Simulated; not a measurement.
# Effective masses and thermopower of zinc-blende AlN stretched along [001] (space group I-4m2 under this load; the stable phase of AlN is wurtzite)

Input:

```xyz
2
Lattice="0.0000 2.1457 2.3263 2.1457 0.0000 2.3263 2.1457 2.1457 0.0000" Properties=species:S:1:pos:R:3 pbc="T T T"
Al     0.0000     0.0000     0.0000
N      1.0728     1.0728     1.1632
```

Level of theory: r2SCAN with spin-orbit coupling, rigid bands (plane waves, PAW). Condition of this run: uniaxial stress along [001] of -13.5 GPa (compression positive) (the target of the relaxation). Geometry: cell and atoms relaxed with PBEsol, then loaded as said.

- band gap = 3.65 eV
- electron conductivity mass (300 K, dilute) = 0.40 (x), 0.40 (y), 0.37 (z) mₑ
- hole conductivity mass (300 K, dilute) = 0.82 (x), 0.82 (y), 2.2 (z) mₑ
- effective density of states N_c (300 K) = 1.2e19 cm⁻³
- effective density of states N_v (300 K) = 2.9e20 cm⁻³
- density-of-states mass, electrons = 0.62 mₑ
- density-of-states mass, holes = 5.1 mₑ
- Seebeck coefficient, n-type 1e19 cm⁻³, 300 K = -239 μV/K
- best n-type power factor at 300 K for τ = 10 fs (best axis; densities from 1e16 to 1e21 cm⁻³ tried, whether or not they can be reached) = 5.4 μW/(cm·K²) at 3e19 cm⁻³
- Seebeck coefficient, p-type 1e19 cm⁻³, 300 K = 495 μV/K

Rigid bands; masses and Seebeck coefficients take one relaxation time τ for all states and one kind of carrier; polarons and phonon drag are left out. Geometry: cell and atoms relaxed with PBEsol.
